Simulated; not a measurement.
Start from NiSi$_{2}$ (space group Fm-3m, No. 225; non-magnetic).

```yaml
crystal:
  lattice:
    - [0.00000, 2.69352, 2.69352]
    - [2.69352, 0.00000, 2.69352]
    - [2.69352, 2.69352, 0.00000]
  atoms:
    - { symbol: Ni, position: [0.00000, 0.00000, 0.00000] }
    - { symbol: Si, position: [0.25000, 0.25000, 0.25000] }
    - { symbol: Si, position: [0.75000, 0.75000, 0.75000] }
```

Cartesian axes are those of the cell as printed.

The values are results of plane-wave PAW DFT at the r2SCAN level (unnamed code 500 eV), without spin-orbit coupling, not measurements.

Strains are applied to the cell and any free atomic positions relax; under stress the whole cell relaxes.

One change was made to it. Results:

```json
[
 {"quantity": "energy relative to the base (free energy F)", "base": "0 meV/atom", "after": "+0.4 meV/atom"},
 {"quantity": "volume per atom", "base": "13.03 Å³", "after": "13.05 Å³"},
 {"quantity": "band gap", "base": "zero", "after": "zero"}
]
```

Which change produced these results?
(A) isotropic strain −4.62 %
(B) isotropic strain +1.00 %
(C) isotropic strain +2.91 %
(D) isotropic strain −0.97 %
(E) uniaxial stress, 1 GPa tension along z

E, uniaxial stress, 1 GPa tension along z. For comparison, the energy relative to the base in the other runs: isotropic strain +2.91 % gives +46 meV/atom; isotropic strain +1.00 % gives +5.8 meV/atom; isotropic strain −4.62 % gives +151 meV/atom; isotropic strain −0.97 % gives +5.8 meV/atom.

Without a gap, meshes like the base's 15×15×15 leave anisotropic stresses uncertain by several tenths of a GPa, and small strain energies with them. Beyond what the load breaks, stability against distortions was not tested. Starting moments died away, wholly or in part, for the base; another magnetic solution may exist. All final runs are without spin polarisation.
